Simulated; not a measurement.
# How far to go with the plane-wave cutoff: KZnF3 (P4mm, 5 atoms in the cell)

```
CELL_PARAMETERS angstrom
      4.06215     0.00000     0.00000
      0.00000     4.06215     0.00000
      0.00000     0.00000     4.06215
ATOMIC_POSITIONS crystal
  K  0.00000 0.00000 0.01231
  Zn 0.50000 0.50000 0.50000
  F  0.50000 0.00000 0.50000
  F  0.00000 0.50000 0.50000
  F  0.50000 0.50000 0.00000
```

Method of the run: PBE (plane waves, PAW).

Base settings: basis.ecutwfc = 420 eV; kpoints.mp_grid.grid = 6 6 6; hamiltonian.xc = pbe; hamiltonian.pseudopotentials = {kind: paw} (the program's default PAW files); scf.occupations.method = fermi_dirac; scf.occupations.width = 0.01 eV.

The second cell is the first with its lattice scaled by 0.98.

The mesh stays at the base's, so the ladder's end is converged at best in this setting alone.

The first pressure column holds the program's estimate of the finite-basis (Pulay) stress, which hides part of the cutoff error; the other is without it.

Only quantities that move along the ladder and can be compared are tabulated.

The count of work is k-points × plane waves × bands × iterations; it is no time. 

The starting cell has typed, rounded lattice constants, without a prior relaxation at this level. Its lattice was rescaled by up to half a per cent. One atom was moved a little off its site on purpose. In the base run, with a pressure of about 4 GPa the cell is away from its equilibrium volume at this level.

| basis.ecutwfc | free energy less the last step's (meV/atom) | energy of the compressed cell less the first (meV/atom) | pressure (GPa) | pressure without the Pulay estimate (GPa) | largest difference of a force vector from the last step's (eV/Å) | count of work / last |
|---|---|---|---|---|---|---|
| 145 eV | 31738.25 | -394.04 | -27.13 | -881.35 | 0.244 | 0.076 |
| 170 eV | 17378.15 | 45.29 | 22.02 | -576.90 | 0.074 | 0.13 |
| 190 eV | 10114.23 | 350.06 | 22.09 | -392.59 | 0.035 | 0.13 |
| 210 eV | 5884.69 | 150.23 | 10.62 | -264.45 | 0.149 | 0.12 |
| 230 eV | 3383.23 | 23.78 | 1.36 | -173.41 | 0.033 | 0.14 |
| 250 eV | 1888.52 | 32.91 | 0.42 | -108.80 | 0.060 | 0.17 |
| 295 eV | 490.00 | 27.44 | 3.26 | -33.65 | 0.005 | 0.18 |
| 335 eV | 126.74 | 31.64 | 3.69 | -8.27 | 0.001 | 0.19 |
| 380 eV | 24.14 | 32.54 | 3.73 | 0.90 | 0.001 | 0.23 |
| 420 eV | 5.09 | 32.67 | 3.78 | 3.18 | 0.000 | 0.32 |
| 460 eV | 1.98 | 32.63 | 3.77 | 3.69 | 0.000 | 0.30 |
| 505 eV | 1.56 | 32.59 | 3.77 | 3.74 | 0.000 | 0.41 |
| 565 eV | 1.14 | 32.56 | 3.76 | 3.73 | 0.000 | 0.41 |
| 630 eV | 0.85 | 32.55 | 3.76 | 3.75 | 0.000 | 0.50 |
| 735 eV | 0.73 | 32.54 | 3.76 | 3.75 | 0.000 | 0.60 |
| 840 eV | 0.35 | 32.53 | 3.76 | 3.73 | 0.000 | 0.76 |
| 1010 eV | 0.00 | 32.51 | 3.75 | 3.75 | 0.000 | 1.0 |

Coarsest basis.ecutwfc that holds the energy of the compressed cell less the first within 0.2 meV/atom of the last step, with all finer ones: 380 eV, at 0.23 of the last step's count of work; the step before is off by 0.87 meV/atom.

Coarsest basis.ecutwfc that holds the pressure without the Pulay estimate within 0.2 GPa of the last step, with all finer ones: 460 eV, at 0.30 of the last step's count of work; the step before is off by 0.57 GPa.

Coarsest basis.ecutwfc that holds the pressure within 0.2 GPa of the last step, with all finer ones: 335 eV, at 0.19 of the last step's count of work; the step before is off by 0.50 GPa.

The energy difference between the two cells stays within 1 meV/atom of the last step's from 335 eV on, the total only from 630 eV on: much of the error is common to both cells and cancels.

At the lowest cutoff the pressure without the Pulay estimate lies 885 GPa under the last step's, the usual sign of Pulay stress in an incomplete plane-wave basis.

Keys are those of the program.
